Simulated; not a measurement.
# A computed series for Ge2Sb2Te5: pressure series

Consider Ge$_{2}$Sb$_{2}$Te$_{5}$ (space group P-3m1, No. 164; a = 4.293 Å, c = 17.634 Å) in the ordered Kooi stacking, Te-Sb-Te-Ge-Te-Ge-Te-Sb-Te. Real crystals mix Ge and Sb on their sites, and the gap depends on this order.

Cell and atoms are relaxed at each pressure.

All numbers come from Kohn–Sham DFT with the PBE functional, run with PAW and 420 eV plane waves, without spin-orbit coupling.

Computed cases, in order: 0 GPa (base); pressure 0.9 GPa; pressure 2.1 GPa; pressure 4.5 GPa; pressure 9 GPa; pressure 15 GPa; pressure 22.5 GPa; pressure 30 GPa.

Between which two neighbouring cases does the band gap open or close?

Between pressure 2.1 GPa (0.15 eV) and pressure 4.5 GPa (zero). The whole series: 0 GPa (base): 0.53 eV; pressure 0.9 GPa: 0.30 eV; pressure 2.1 GPa: 0.15 eV; pressure 4.5 GPa: zero; pressure 9 GPa: zero; pressure 15 GPa: zero; pressure 22.5 GPa: zero; pressure 30 GPa: zero.

A case with no gap was solved on a k-mesh chosen for an insulator, which is coarse for it. With Sb and Te present, leaving out spin-orbit coupling can change the band edges. PBE was run without a dispersion correction, which leaves the van der Waals spacing between the layer blocks too wide at low pressure, so the band gaps there and the pressure at which the gap closes depend on this choice. Load acts through the strain it causes; cell and atoms are relaxed under it. No phonon test of stability was made. Competing high-pressure phases were not computed. All final runs are without spin polarisation. The zero or small gap of Ge2Sb2Te5 under pressure 0.9 GPa, Ge2Sb2Te5 under pressure 2.1 GPa, Ge2Sb2Te5 under pressure 4.5 GPa and Ge2Sb2Te5 under pressure 9 GPa can change with the level of theory.
